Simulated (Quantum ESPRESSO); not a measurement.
**Sensitivity of a calculation on Bi (P-1, 2 atoms in the cell) to its settings**

```
Bi
1.0
    4.16582    -2.27500     0.00000
    4.16582     2.27500     0.00000
    2.92342     0.00000     3.73943
Bi
2
Direct
  0.23689   0.23434   0.23035
  0.76311   0.76566   0.76965
```

Base run A: Quantum ESPRESSO 7.5 with PBE, SSSP 1.1.2 efficiency (PBE) pseudopotentials, self-consistent single point.

Its settings: ecutwfc = 40 Ry; ecutrho = 320 Ry; occupations = smearing; smearing = gaussian; degauss = 0.019992 Ry; potentials = {Bi: Bi_pbe_v1.uspp.F.UPF}; K_POINTS = automatic 7 7 7 0 0 0; conv_thr = 1e-11 Ry.

The starting cell has typed, rounded lattice constants, without a prior relaxation at this level. Its atoms were displaced at random from the sites of space group no. 166.

ΔF is the free energy per atom less that of run A. A dash stands where there is no value to compare (another energy zero or no entropy term, no result, no spin, no clean gap, or a mesh too coarse for one). Total energies depend on the potentials, the functional and any Hubbard or dispersion term, so they are compared only between runs that share all of them.

```json
[
 {"run": "A", "change": "base", "ΔF (meV/atom)": "0.00", "pressure (GPa)": "0.95", "largest force (eV/Å)": "0.189", "k-points": "172"},
 {"run": "B", "change": "ecutrho: 320 Ry → 120 Ry", "ΔF (meV/atom)": "-5.6", "pressure (GPa)": "0.84", "largest force (eV/Å)": "0.190", "k-points": "172"},
 {"run": "C", "change": "smearing: gaussian → methfessel-paxton; degauss: 0.019992 Ry → 0.02205 Ry", "ΔF (meV/atom)": "2.9", "pressure (GPa)": "0.92", "largest force (eV/Å)": "0.184", "k-points": "172"},
 {"run": "D", "change": "K_POINTS: automatic 7 7 7 0 0 0 → automatic 2 2 2 0 0 0", "ΔF (meV/atom)": "814.3", "pressure (GPa)": "6.70", "largest force (eV/Å)": "2.403", "k-points": "8"},
 {"run": "E", "change": "nosym: default → true", "ΔF (meV/atom)": "0.00", "pressure (GPa)": "0.95", "largest force (eV/Å)": "0.189", "k-points": "172"},
 {"run": "F", "change": "ecutwfc: 40 Ry → 16 Ry; ecutrho: 320 Ry → 128 Ry", "ΔF (meV/atom)": "472.5", "pressure (GPa)": "1.25", "largest force (eV/Å)": "0.181", "k-points": "172"},
 {"run": "G", "change": "conv_thr: 1e-11 Ry → 7.3e-14 Ry", "ΔF (meV/atom)": "0.00", "pressure (GPa)": "0.95", "largest force (eV/Å)": "0.189", "k-points": "172"},
 {"run": "H", "change": "vdw_corr: default → grimme-d3; dftd3_version: default → 4; dftd3_threebody: default → false [PBE-D3(BJ)]", "ΔF (meV/atom)": "–", "pressure (GPa)": "-1.15", "largest force (eV/Å)": "0.187", "k-points": "172"},
 {"run": "I", "change": "startingwfc: default → random", "ΔF (meV/atom)": "0.00", "pressure (GPa)": "0.95", "largest force (eV/Å)": "0.189", "k-points": "172"},
 {"run": "J", "change": "conv_thr: 1e-11 Ry → 1e-09 Ry", "ΔF (meV/atom)": "0.00", "pressure (GPa)": "0.94", "largest force (eV/Å)": "0.189", "k-points": "172"},
 {"run": "K", "change": "mixing_beta: default → 0.1", "ΔF (meV/atom)": "0.00", "pressure (GPa)": "0.95", "largest force (eV/Å)": "0.189", "k-points": "172"}
]
```

Run D against A: The free energy rises by 814 meV/atom, the pressure goes from 0.95 to 6.70 GPa and the largest force goes from 0.189 to 2.403 eV/Å.

Run I against A: The free energy stays essentially unchanged (within 1 meV/atom), the pressure stays at 0.95 GPa and the largest force stays at 0.189 eV/Å.
